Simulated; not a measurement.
**A computed series for ZnSiP2: response to strain**

Start from ZnSiP$_{2}$ in the chalcopyrite structure (space group I-42d, No. 122; a = 5.419 Å, c = 10.540 Å). Axes: x, y, z lie along a, b, c of the conventional cell.

Strains are applied to the cell and any free atomic positions relax.

All numbers come from Kohn–Sham DFT with the PBE functional, run with PAW and 420 eV plane waves, without spin-orbit coupling.

Candidates:
(a) tensor shear ε_xz = +1.20 %
(b) tensor shear ε_xz = +0.40 %
(c) tensor shear ε_xz = +1.60 %
(d) tensor shear ε_xz = +2.00 %
(e) tensor shear ε_xz = +0.80 %

Notes on the quantities. energy relative to the base: free energy F.

**Question.** Order them by energy relative to the base, lowest first.

**Answer.** (b) tensor shear ε_xz = +0.40 % (+0.3 meV/atom), (e) tensor shear ε_xz = +0.80 % (+1.1 meV/atom), (a) tensor shear ε_xz = +1.20 % (+2.4 meV/atom), (c) tensor shear ε_xz = +1.60 % (+4.3 meV/atom), (d) tensor shear ε_xz = +2.00 % (+6.7 meV/atom)

Whether these cells are dynamically stable was not tested.
